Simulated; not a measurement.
TiSi2 under a change: pressure 50 GPa

Start from TiSi₂ (space group Cmcm, No. 63; a = 3.546 Å, b = 13.565 Å, c = 3.580 Å).

Now apply this change: a hydrostatic pressure of 50 GPa.

The values are results of Kohn–Sham DFT with the PBE functional, run with PAW and 420 eV plane waves, without spin-orbit coupling, earlier PAW set, not measurements. Settings: 14×14×13 k-points, 0.05 eV Fermi–Dirac smearing.

The volume per atom decreases by 3.05 Å³ to 11.30 Å³ and the enthalpy H = E + PV relative to the base's energy comes out as +3.91 eV/atom. The band gap stays zero.

Final structure:

```
TiSi2
1.0
    1.66192    -6.06736     0.00000
    1.66192     6.06736     0.00000
    0.00000     0.00000     3.36293
Si Ti
4 2
Direct
  0.93458   0.06542   0.75000
  0.06542   0.93458   0.25000
  0.25067   0.74933   0.75000
  0.74933   0.25067   0.25000
  0.59902   0.40098   0.75000
  0.40098   0.59902   0.25000
```

Load acts through the strain it causes; cell and atoms are relaxed under it. No phonon test of stability was made. Competing high-pressure phases were not computed. The final runs are not spin-polarised.
